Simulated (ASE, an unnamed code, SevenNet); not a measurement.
# L1₂ (Cu3Au-type) Cu3Au, enthalpy of formation

Reference value: -0.074 eV/atom (measured, 320 K, no zero-point or thermal correction; as tabulated in Nepal et al. (2019), arXiv:1905.09348).

```tsv
level (code)	value (eV/atom)	difference (eV/atom)
EMT (ASE)	-0.010	+0.064
SevenNet-0	-0.019	+0.055
SevenNet-l3i5	-0.037	+0.037
LDA (unnamed code)	-0.041	+0.033
PBE (unnamed code)	-0.041	+0.033
PBEsol (unnamed code)	-0.043	+0.031
PBE-D3(BJ) (unnamed code)	-0.031	+0.043
PBE-D4 (unnamed code)	-0.019	+0.055
rVV10 (unnamed code)	-0.022	+0.052
HSE06 (unnamed code)	-0.080	-0.006
PBE0 (unnamed code)	-0.068	+0.006
Hartree–Fock (unnamed code)	-0.122	-0.048
```

Once the reference is moved by up to 0.030 eV/atom (a margin picked here for doubts on the reference and the settings, and for temperature and zero-point motion) and values within 0.010 eV/atom count as equal, the nearest can be PBE0 (+0.006 eV/atom), HSE06 (-0.006 eV/atom), PBEsol (+0.031 eV/atom), LDA (+0.033 eV/atom), PBE (+0.033 eV/atom), SevenNet-l3i5 (+0.037 eV/atom) or Hartree–Fock (-0.048 eV/atom).

The measured value isn't corrected to a static lattice, so vibrations enter the comparison.  Density-functional levels without +SOC have no spin–orbit coupling, which shifts binding energies of heavy elements. HSE06: exact exchange on metals is sensitive to the k mesh and can open a false gap. PBE0, Hartree–Fock: the runs have no spin polarisation; Cu, Au and Cu3Au are non-magnetic in nature. Hartree–Fock: the cell's volume is over a tenth larger than the published one, in the same L1₂ structure; the level leaves out correlation, which helps to bind these metals. Hartree–Fock: an element that serves as reference has a cell well above its measured volume. Each level is taken at its own relaxed cell. The unnamed code's density-functional and Hartree–Fock values are scalar-relativistic unless marked +SOC, with PAW data made under PBE.

Empirical potentials (EMT) are fitted to chosen data: where that held the value shown, agreement is built in, and what lay outside the fit can be far off. Machine-learned potentials (SevenNet-0, SevenNet-l3i5) are trained on DFT data: a solid inside that data is no test of them.

Differences are worked out from the printed values.

The unnamed code is an electronic-structure program.
